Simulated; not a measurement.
Run on MgSnN2 (Pna2_1, 16 atoms in the cell): relaxation of the atoms.

Method: PBE, PAW files (plane waves).

```
MgSnN2
1.0
    5.83739     0.00000     0.00000
    0.00000     6.79289     0.00000
    0.00000     0.00000     5.40767
Mg Sn N
4 4 8
Direct
  0.58325   0.87539   0.99279
  0.41675   0.12461   0.49279
  0.91675   0.37539   0.49279
  0.08325   0.62461   0.99279
  0.58356   0.37434   0.99581
  0.41644   0.62566   0.49581
  0.91644   0.87434   0.49581
  0.08356   0.12566   0.99581
  0.57880   0.37785   0.37524
  0.42120   0.62215   0.87524
  0.92120   0.87785   0.87524
  0.07880   0.12215   0.37524
  0.58496   0.87238   0.37716
  0.41504   0.12762   0.87716
  0.91504   0.37238   0.87716
  0.08496   0.62762   0.37716
```

Reference input (self-consistent single point, DFT, PBE, plane waves, PAW files): basis.ecutwfc = 420 eV; kpoints.mp_grid.grid = 4 3 4; hamiltonian.xc = pbe; hamiltonian.pseudopotentials = {kind: paw} (the program's default PAW files); scf.occupations.method = fixed. This run's input differs from it in these lines:

```diff
@@ -31,2 +31,3 @@
   occupations: { method: fixed }
+relax: {}
 output:
```

Output, abridged:

```
   [... SCF lines of the steps left out ...]
relax step   1: F+E_penalty+E_count = -34869.24544087 eV  Δ(F+E_penalty+E_count) = +0.000e0 eV  max|allowed force component| = 2.898e-1 eV/Å  Δτ_max = 0.0000 Å  (9 SCF iters, dr2 threshold 2.50e-6 eV, accepted)
relax step   2: F+E_penalty+E_count = -34869.27951555 eV  Δ(F+E_penalty+E_count) = -3.407e-2 eV  max|allowed force component| = 1.005e-1 eV/Å  Δτ_max = 0.0177 Å  (5 SCF iters, dr2 threshold 5.25e-6 eV, accepted)
relax step   3: F+E_penalty+E_count = -34869.28367836 eV  Δ(F+E_penalty+E_count) = -4.163e-3 eV  max|allowed force component| = 4.022e-3 eV/Å  Δτ_max = 0.0085 Å  (6 SCF iters, dr2 threshold 6.31e-7 eV, accepted)
relax step   4: F+E_penalty+E_count = -34869.28367837 eV  Δ(F+E_penalty+E_count) = -3.056e-9 eV  max|allowed force component| = 4.010e-3 eV/Å  Δτ_max = 0.0000 Å  (2 SCF iters, accepted)
the relaxation is at rest under the 4 symmetry operations that the run kept from its start: a minimum is not shown …
Stability not checked: this state was not tested for a lower state beside it, because too few of the mixer's solves of this state at the end of the SCF gave a …
Free energy (F): -34869.283678 eV
Internal energy: -34869.283678 eV  (E = F + TS)
E sigma→0 (E₀):  -34869.283678 eV
Fermi energy:    8.907549 eV
--- Forces (eV/Å), atoms counted from 1 ---
  atom   1  Mg     0.00073572     0.00315672     0.00026518
  atom   2  Mg    -0.00073572    -0.00315672     0.00026518
   [... lines left out ...]
    - { symbol: N, position: [0.5821727049767184, 0.8746359269217756, 0.3746930479039626] }
    - { symbol: N, position: [0.4178272950232818, 0.1253640730782245, 0.8746930479039627] }
    - { symbol: N, position: [0.9178272950232819, 0.3746359269217756, 0.8746930479039627] }
    - { symbol: N, position: [0.08217270497671823, 0.6253640730782246, 0.3746930479039626] }
```

The run converged. 

Summary of the result:
| Quantity | Value |
|---|---|
| Free energy E − TS (on the zero of these files) | -34869.2837 eV |
| Top of the valence band (on the code's own zero) | 8.91 eV |
| Gap on the k-point mesh | 1.31 eV |
| Pressure | 9.14 GPa |
| Largest force (vector length) | 0.005 eV/Å |
| Relaxation steps | 4 |

The starting cell comes from a database of computed structures (which also holds hypothetical and non-ambient phases and stackings), without a prior relaxation at this level. Its lattice was rescaled by a random factor within 2.5 % of one. The relaxation keeps the symmetry of its start, so its end need not be a minimum. The program's pressure includes its estimate of the finite-basis (Pulay) stress.

Cost on one core of a shared machine: roughly 50 s.

Keys are those of the program.
